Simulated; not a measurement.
The parent structure is Li in the bcc (W type) structure (space group Im-3m, No. 229; a = 3.4352 Å).

The other end (x = 1) is Na in the bcc (W type) structure (space group Im-3m, No. 229): 36.91 Å³/atom, gap zero.

The values are results of an electronic-structure code, PBE, PAW, cutoff 420 eV, spin-orbit coupling left out, not measurements.

Base values:

| Item | Value |
|---|---|
| Shortest interatomic distance | 5.622 bohr |
| Band gap | zero |

Perturbation: Na replaces 75.0 % of the Li, ordered in a cell of 4 atoms (starting symmetry R-3m) and fully relaxed.

Starting cell:

```
CELL_PARAMETERS angstrom
     -2.01555     2.01555     2.01555
     -2.01555    -6.04665     2.01555
      6.04665     2.01555     2.01555
ATOMIC_POSITIONS crystal
  Na 0.00000 0.00000 0.00000
  Li 0.50000 0.50000 0.00000
  Na 0.00000 0.50000 0.50000
  Na 0.50000 0.00000 0.50000
```

Task: Estimate the effect on the shortest interatomic distance, mixing energy and band gap.

Result: The shortest interatomic distance increases by 0.964 bohr, from 5.622 bohr to 6.586 bohr; the mixing energy comes out as +0.04 eV/atom (to 0.01 eV only: unlike meshes or grids); the band gap is still zero.

These are small ordered cells, not random alloys; other orderings at the same x differ. Whether these cells are dynamically stable was not tested.
